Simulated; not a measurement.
Band offset of MgTe/CdTe (111) on CdTe by the potential line-up, from a (111) superlattice of 11 double layers of MgTe and 7 of CdTe (both in the zinc blende type), in-plane lattice that of CdTe; the cell holds Mg11Te18Cd7 (MgTe held in this type, which need not be the stable form). Offsets are the edge of CdTe less that of MgTe.

Methods: PBE (plane waves to 420 eV, PAW); HSE06 (plane waves to 420 eV, PAW). Geometries and values that name no level are of the first. Scalar-relativistic, without spin–orbit coupling; with elements this heavy it can move edges by tenths of an eV. Its k-point mesh 6×6×1, Fermi–Dirac width 0.01 eV. HSE06 ran on meshes of its own (6×6×2); its edges and gaps are taken over the mesh and over extra points off it, mostly where PBE has its edges.

```
quantity (eV)                                          MgTe    CdTe
---------------------------------------------------  ------  ------
valence edge over the bulk's mean potential (HSE06)  -0.946  -0.665
conduction edge over the same (HSE06)                 2.004   0.752
```

In the superlattice the mean electrostatic potential energy in CdTe lies +0.232 eV against that in MgTe (PBE).

Question: Work out the offsets and the type of alignment.

Answer: Valence: -0.665 − (-0.946) + (+0.232) = +0.513 eV. Conduction: 0.752 − (2.004) + (+0.232) = -1.020 eV. The junction is type I (straddling).
